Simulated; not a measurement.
## As with two functionals, pressure 5 GPa

Start from As in the A7 type structure (space group R-3m, No. 166; a = 3.784 Å, c = 10.107 Å (hexagonal axes); layered).

(Cell as relaxed with PBE-D3(BJ).)

Levels (PAW, earlier PAW set): PBE-D3(BJ) (420 eV, scalar-relativistic without spin-orbit coupling); PBEsol-D3(BJ) (420 eV, no spin-orbit coupling).

Each level relaxes its own structure.

| base | PBE-D3(BJ) | PBEsol-D3(BJ) |
|---|---|---|
| volume per atom | 20.89 Å³ | 19.75 Å³ |
| lattice parameter a | 3.784 Å | 3.746 Å |
| band gap | zero | zero |

One thing is altered: cell and atoms relaxed at a pressure of 5 GPa.

| quantity | PBE-D3(BJ) | PBEsol-D3(BJ) |
|---|---|---|
| c/a ratio | 2.584 | ? |
| lattice parameter a | 3.728 Å | ? |
| band gap | zero | ? |

Q: What does PBEsol-D3(BJ) give?

A: 
- c/a ratio, PBEsol-D3(BJ): 2.541
- lattice parameter a, PBEsol-D3(BJ): 3.695 Å
- band gap, PBEsol-D3(BJ): zero

PBE-D3(BJ)'s c/a ratio lies 0.0424 above PBEsol-D3(BJ)'s; PBE-D3(BJ)'s lattice parameter a lies 0.0336 Å above PBEsol-D3(BJ)'s (0.9 %); the two agree on the band gap. Neither level is exact; PBEsol-D3(BJ) is the comparison here, not a measurement.

The k-meshes differ: 11 × 11 × 11 for PBE-D3(BJ), 15 × 15 × 15 for PBEsol-D3(BJ), both Γ-centred. Part of the small differences may come from this, as arsenic is a semimetal. Load acts through the strain it causes; cell and atoms are relaxed under it. No phonon test of stability was made. Competing high-pressure phases were not computed.
